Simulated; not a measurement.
A self-consistent single point of KI (Fm-3m, 2 atoms in the cell) with the unnamed code.

Computed with PBEsol, PAW files made with PBE (plane waves; the unnamed code).

```xyz
2
Lattice="0.0000 3.5566 3.5566 3.5566 0.0000 3.5566 3.5566 3.5566 0.0000" Properties=species:S:1:pos:R:3 pbc="T T T"
K      0.0000     0.0000     0.0000
I      3.5566     3.5566     3.5566
```

Reference input (self-consistent single point, DFT, PBE, plane waves, PAW files): kpoints.mp_grid.grid = 7 7 7; hamiltonian.xc = pbe; hamiltonian.pseudopotentials = {kind: paw} (the program's default PAW files); scf.occupations.method = fermi_dirac; scf.occupations.width = 0.05 eV. This run's input differs from it in these lines:

Unnamed-code input:
```diff
@@ -12,3 +12,3 @@
 hamiltonian:
-  xc: pbe
+  xc: pbesol
   pseudopotentials: { paw: { folder: ./paw }, kind: paw }
```

Output, abridged:

```
SCF iter   1: F=—  HF=-8952.618944 eV  |F-HF|=—  |Δ(HF+E_count)|=         —  Δρ=4.09e-2  dr2=2.99e0  ethr=3.10e-3  ⟨swp⟩=7.0  Hψ=2161  notcnv=0
all-band conjugate gradients solve this SCF's bands
preconditioner: auto → none
SCF iter   2: F=—  HF=-8951.347509 eV  |F-HF|=—  |Δ(HF+E_count)|=    1.27e0  Δρ=9.23e-3  dr2=1.16e-1  ethr=3.10e-3  ⟨swp⟩=4.3  Hψ=1002  notcnv=0
SCF iter   3: F=—  HF=-8951.337454 eV  |F-HF|=—  |Δ(HF+E_count)|=   1.01e-2  Δρ=4.53e-3  dr2=1.74e-2  ethr=4.46e-4  ⟨swp⟩=2.5  Hψ=515  notcnv=0
SCF iter   4: F=—  HF=-8951.346653 eV  |F-HF|=—  |Δ(HF+E_count)|=   9.20e-3  Δρ=1.04e-3  dr2=1.07e-3  ethr=6.68e-5  ⟨swp⟩=2.0  Hψ=509  notcnv=0
SCF iter   5: F=—  HF=-8951.346865 eV  |F-HF|=—  |Δ(HF+E_count)|=   2.12e-4  Δρ=1.75e-4  dr2=1.73e-5  ethr=4.13e-6  ⟨swp⟩=2.0  Hψ=600  notcnv=0
SCF iter   6: F=—  HF=-8951.346895 eV  |F-HF|=—  |Δ(HF+E_count)|=   2.96e-5  Δρ=2.45e-5  dr2=4.33e-7  ethr=6.64e-8  ⟨swp⟩=3.0  Hψ=600  notcnv=0
SCF iter   7: F=-8951.346895 eV  HF=-8951.346895 eV  |F-HF|=1.09e-8  |Δ(HF+E_count)|=   5.79e-7  Δρ=2.86e-6  dr2=4.80e-9  ethr=3.85e-10  ⟨swp⟩=8.8  Hψ=2005  notcnv=0
SCF 1 converged in 7 iterations: F = -8951.346895 eV  dr2 = 4.80e-9
Free energy (F): -8951.346895 eV
Internal energy: -8951.346895 eV  (E = F + TS)
E sigma→0 (E₀):  -8951.346895 eV
Fermi energy:    4.003303 eV
--- Forces (eV/Å), atoms counted from 1 ---
  atom   1  K     -0.00000000     0.00000000    -0.00000000
  atom   2  I      0.00000000    -0.00000000    -0.00000000
--- Stress (GPa, compression-positive) ---
       -0.489479       0.000000       0.000000
        0.000000      -0.489479       0.000000
       -0.000000      -0.000000      -0.489479
  P = ⅓ Tr σ = -0.4895 GPa (-4.895 kbar)
  The stress holds the Pulay correction. Without it, at fixed plane waves, as pw.x and ABINIT print it: P = -0.4971 GPa
```

The run converged in 7 iterations. Against the reference run the pressure goes from 0.33 to -0.49 GPa and the gap on the mesh goes from 3.920 to 3.777 eV.

The starting cell comes from a database of computed structures (which also holds hypothetical and non-ambient phases and stackings), without a prior relaxation at this level. Its lattice was rescaled by a random factor within 2.5 % of one. Spin-orbit coupling is off. The unnamed code's pressure includes its estimate of the finite-basis (Pulay) stress.
